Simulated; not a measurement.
System: cubic perovskite RbZnF₃. Method: HSE06 (plane waves, PAW).

Run with plane-wave cutoff 460 eV, 6×6×6 k mesh, Fermi–Dirac smearing 0.01 eV, scalar-relativistic PAW data made under PBE.

Energies at three volumes about the minimum:

| V (Å³/atom) | E − E_lowest (meV/atom) |
|---|---|
| 13.807 | 2.48 |
| 14.161 | 0.00 |
| 14.393 | 0.71 |

### Question
Fit a parabola by hand: where is the minimum, what lattice constant follows, and what is the bulk modulus?

### Answer
Slopes: (0.00 − 2.48)/(14.161 − 13.807) = -7.006 and (0.71 − 0.00)/(14.393 − 14.161) = 3.060 meV/Å³. Curvature E″ = 2 × (3.060 − (-7.006))/(14.393 − 13.807) = 34.355 meV/Å⁶. From the middle of the first interval, the slope vanishes at V0 = 13.9840 − (-7.006)/34.355 = 14.188 Å³/atom. B = V0 E″ = 14.188 × 34.355 meV/Å³ × 0.1602 GPa per meV/Å³ = 78.1 GPa. With 5 atoms in the cube, a = (5 × 14.188)^(1/3) = 4.140 Å. The full Birch–Murnaghan fit to all volumes gives V0 = 14.183 Å³/atom and B0 = 75.4 GPa.

Measured, for comparison: equilibrium volume per atom 14.01 Å³/atom (temperature not stated, no zero-point or thermal correction; as tabulated in Moreira and Dias (2007), arXiv:cond-mat/0703451). Computed (rounded) less measured: equilibrium volume per atom +1.2 %.
